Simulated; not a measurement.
Base system: Mo2N in the anti-anatase structure (space group I4_1/amd, No. 141; a = 4.254 Å, c = 8.028 Å).

Level of theory: DFT with PBE, PAW potentials and a 420 eV plane-wave cutoff, no SOC, earlier PAW set.

Base values:

```
Property               Value
-------------------  -------
Lattice parameter a  4.254 Å
c/a ratio              1.887
```

The change: cell and atoms relaxed at a pressure of 7 GPa.

Problem. What happens to the lattice parameter a and c/a ratio?

Solution. The lattice parameter a shrinks by 0.0261 Å, from 4.254 Å to 4.227 Å; the c/a ratio falls by 0.008 (1.887 → 1.879).

Load acts through the strain it causes; cell and atoms are relaxed under it. No phonon test of stability was made. Competing high-pressure phases were not computed. The final runs are not spin-polarised.
